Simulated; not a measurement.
Seebeck coefficient (μV/K, mean over directions) of n-type SiO$_{2}$ (P3_121) against carrier density, PBEsol, rigid bands run with an electronic-structure code. Computed gap 5.72 eV; densities at which minority carriers matter at this gap, or further valleys turn the trend, are left out. Conductivity mass 0.51 mₑ (harmonic mean over directions), N_c = 9.3e18 cm⁻³ at 300 K.

| electron density | 300 K | 500 K |
|---|---|---|
| 1e16 cm⁻³ | -800 | -867 |
| 1e17 cm⁻³ | [?] | -669 |
| 1e18 cm⁻³ | -404 | -471 |
| 3e18 cm⁻³ | -311 | -377 |
| 1e19 cm⁻³ | -214 | -276 |
| 3e19 cm⁻³ | -134 | [?] |
| 1e20 cm⁻³ | -69 | -108 |
| 3e20 cm⁻³ | -34 | -57 |
| 1e21 cm⁻³ | [?] | -27 |

Problem. Fill in the missing entries.

Solution. 
- 1e17 cm⁻³, 300 K: -602
- 3e19 cm⁻³, 500 K: -189
- 1e21 cm⁻³, 300 K: -16

Rigid bands with a gap fixed in temperature, one relaxation time for all states, no polarons or phonon drag, and whether or not such doping can be reached. Spin-orbit coupling is left out.
